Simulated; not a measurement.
Start from SnSe in the GeS type structure (space group Pnma, No. 62; a = 11.5358 Å, b = 4.1209 Å, c = 4.5782 Å; layered, stacked along the Cartesian x axis). Axes: x, y, z lie along a, b, c of the conventional cell.

Computed with Kohn–Sham DFT with the r2SCAN+rVV10 functional, run with PAW and 500 eV plane waves, scalar-relativistic without spin-orbit coupling.

Base values:

| Item | Result |
|---|---|
| Shortest interatomic distance | 5.209 bohr |
| Gap character | indirect, k = (0, 0, 0.429) in the run's primitive reciprocal basis → Y–Γ (33 % along) |
| Band gap | 0.89 eV |

Now apply this change: biaxial strain −0.25 %, plane normal [001], relaxed out of plane (Cartesian); in-plane vectors clamped, the third vector and the atoms free.

What happens to the shortest interatomic distance?

The shortest interatomic distance stays essentially unchanged (5.209 bohr against 5.212 bohr).

What happens to the gap character?

The gap stays indirect. The highest valence state among the sampled k-points stays on the Γ–Z line but moves from k = (0, 0, 0.429) to 60 % of the way from Γ to Z, while the lowest conduction state stays at Y–Γ (33 % along).

What does the calculation give for the band gap after the change?

The band gap drops by 0.02 eV (0.89 eV → 0.87 eV).

How does this affect the out-of-plane strain?

The out-of-plane strain is +0.30 %.

Whether these cells are dynamically stable was not tested.
